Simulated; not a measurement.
Run on CsSnI₃ (Pm-3m, 5 atoms in the cell): zone-centre phonon calculation.

Computed with PBE (plane waves, PAW).

```xyz
5
Lattice="6.2387 0.0000 0.0000 0.0000 6.2387 0.0000 0.0000 0.0000 6.2387" Properties=species:S:1:pos:R:3 pbc="T T T"
Cs     0.0000     0.0000     0.0000
Sn     3.1193     3.1193     3.1193
I      3.1193     0.0000     3.1193
I      0.0000     3.1193     3.1193
I      3.1193     3.1193     0.0000
```

Reference input (self-consistent single point, DFT, PBE, plane waves, default PAW files): basis.ecutwfc = 420 eV; kpoints.mp_grid.grid = 4 4 4; hamiltonian.xc = pbe; hamiltonian.pseudopotentials = {kind: paw} (the program's default PAW files); scf.occupations.method = fermi_dirac; scf.occupations.width = 0.05 eV. This run's input differs from it in these lines:

Input:
```diff
@@ -19,7 +19,8 @@
 scf:
-  occupations: { method: fermi_dirac, width: 0.05 }
-output:
-  forces: true
-  eigenvalues: true
-  stress: true
+  occupations: { method: fixed }
+  convergence: { dr2_threshold: 1.0e-11 eV }
+phonons:
+  method: dfpt
+  dielectric: true
+  rigid_motions: translations
```

Log, with long lists cut:

```
SCF iter   1: F=—  HF=-34238.415901 eV  |F-HF|=—  |Δ(HF+E_count)|=         —  Δρ=8.23e-4  dr2=1.56e-3  ethr=1.77e-3  ⟨swp⟩=5.6  Hψ=4773  notcnv=0  defer=138
all-band conjugate gradients solve this SCF's bands
preconditioner: auto → Resta (q_TF=auto, 2.238 Å⁻¹)
SCF iter   2: F=—  HF=-34238.415086 eV  |F-HF|=—  |Δ(HF+E_count)|=   8.15e-4  Δρ=5.63e-4  dr2=6.97e-4  ethr=2.11e-6  ⟨swp⟩=3.2  Hψ=3423  notcnv=0  defer=179
   [... lines left out ...]
SCF iter   7: F=—  HF=-34238.415381 eV  |F-HF|=—  |Δ(HF+E_count)|=   3.61e-7  Δρ=4.07e-6  dr2=2.42e-8  ethr=6.47e-10  ⟨swp⟩=2.0  Hψ=2396  notcnv=0  defer=140
SCF iter   8: F=—  HF=-34238.415381 eV  |F-HF|=—  |Δ(HF+E_count)|=   1.96e-8  Δρ=2.48e-7  dr2=1.71e-10  ethr=3.27e-11  ⟨swp⟩=2.0  Hψ=2396  notcnv=0  defer=140
SCF iter   9: F=—  HF=-34238.415381 eV  |F-HF|=—  |Δ(HF+E_count)|=  2.26e-10  Δρ=1.02e-7  dr2=2.44e-11  ethr=1.00e-12  ⟨swp⟩=2.1  Hψ=1825  notcnv=0  defer=140
SCF iter  10: F=-34238.415381 eV  HF=-34238.415381 eV  |F-HF|=1.46e-11  |Δ(HF+E_count)|=  7.28e-12  Δρ=1.16e-8  dr2=7.48e-13  ethr=1.00e-12  ⟨swp⟩=18.5  Hψ=9283  notcnv=0
SCF 1 converged in 10 iterations: F = -34238.415381 eV  dr2 = 7.48e-13
DFPT response loops at Γ: preconditioner auto → Resta (q_TF=auto, 2.238 Å⁻¹)  ε∞=12.6 (no band partly filled) …
── the response to a field inside a basis, on 8×8×8 k-points: an SCF that follows is theirs, and a resumed run solves both again ──
Crystal: 5 atoms, lattice volume = 242.814 Å³
Bands: 38, of which v1, the nominal top of the filled ones, is band 37 counted from 1 (36 counted from 0)
k-points: 20
Initial density: handed on by an earlier stage of this run
Initial wavefunctions: pseudopotential atomic-orbital guess (no wavefunctions were taken with the density)
Eigensolver: Dense (20 Hₖ)
   [... lines left out ...]
WARN: field response: ε∞ stands inside a basis, on 8×8×8 points …
Free energy (F): -34238.415381 eV
Fermi energy:    5.075561 eV
   [... lines left out ...]
        117.27      1            12.9408
  optical modes at Γ + LO–TO along q̂ = [0.0000, 0.0000, 1.0000]:
      ω (cm⁻¹)  modes    IR ((D/Å)²/amu)
        -14.18      2            10.2523
         10.92      3             0.0000
         14.18      1             0.0060
         15.59      2             0.4574
         21.26      1             0.0394
         37.59      2            15.2627
        117.27      1            12.9408
```

The run converged; its two SCFs took 19 iterations in all, 10 of them in the first.

Summary of the result:
| Property | Value |
|---|---|
| Free energy E − TS (on the zero of these files) | -34238.4154 eV |
| Top of the valence band (on the code's own zero) | 5.08 eV |
| Gap on the k-point mesh | 0.38 eV |
| Zone-centre frequencies (cm⁻¹; negative means imaginary) | -14, -14, -14, 0, 0, 0, 11, 11, 11, 16, 16, 16, 38, 38, 38 |
| ε∞ from the field response on 8×8×8 k-points, which may be far from converged in small-gap cells (xx, yy, zz) | 8.81, 8.81, 8.81 |
| Born charges, also from 8×8×8 k-points (mean of the diagonal, e) | Cs 1.37, Sn 5.77, I -2.38, I -2.38, I -2.38 |

The starting cell has typed, rounded lattice constants, without a prior relaxation at this level. Its lattice was rescaled by up to half a per cent. Spin-orbit coupling is off. The frequencies listed for the zone centre hold no LO-TO term. They stand on the 4×4×4 k-point mesh, which is coarse for a gap this small: the soft polar modes, and whether the lowest is imaginary, may change on a denser mesh.

Cost on one core of a shared machine: roughly 10 min.
